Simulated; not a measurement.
CdS: Cd → Pd

Start from CdS in the zinc blende structure (space group F-43m, No. 216; a = 5.9266 Å).

Now apply this change: full substitution Cd → Pd; the structure is relaxed again.

Level of theory: PBE, PAW, 420 eV (without spin-orbit coupling). k-mesh 15×15×15 (Γ-centred); smearing 0.05 eV (Fermi–Dirac), for the changed cell.

```csv
quantity,base,changed,shift
volume per atom,26.02 Å³,19.99 Å³,-6.03 Å³
density,4.61 g/cm³,5.75 g/cm³,+1.14 g/cm³
space group,F-43m (No. 216),F-43m (No. 216),–
band gap,1.04 eV,zero,–
```

Stability against distortions was not tested. As relaxed here, PdS is a hypothetical phase, not in the database extracts checked. The final runs are not spin-polarised. PdS has a high density of states at the Fermi level and may be magnetic at this level.
